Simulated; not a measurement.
InP under load (space group I-4m2), the program with PBE with spin-orbit coupling, rigid bands. Condition of this run: biaxial stress in (001) of -2 GPa (compression positive) (the target of the relaxation). Band gap 0.40 eV, N_c = 2.82e17 cm⁻³ and N_v = 4.43e18 cm⁻³ at 300 K, conductivity masses along x (a = (0.00, 3.01, 2.86) Å; b = (3.01, 0.00, 2.86) Å; c = (3.01, 3.01, 0.00) Å) of 0.0596 mₑ (electrons) and 0.469 mₑ (holes). Take k_BT = 0.02585 eV.

### Question
Find the intrinsic carrier density and the intrinsic Fermi level.

### Answer
n_i = √(N_c N_v) exp(−E_g/2k_BT) = 1.12e18 × exp(−7.74) = 4.9e14 cm⁻³. The level lies (k_BT/2) ln(N_v/N_c) = 36 meV from mid-gap (positive towards the conduction band). Each 0.1 eV added to the gap lowers n_i by a factor of 6.9.

### Question
What thermal injection velocity √(2k_BT/πm) limits a ballistic channel along the direction named?

### Answer
2.20e7 cm/s for electrons and 7.86e6 cm/s for holes, a ratio of √(m_h/m_e) = 2.81, for dilute carriers.

Rigid bands with the computed gap; masses take one relaxation time for all states. Geometry: cell and atoms relaxed with PBEsol.
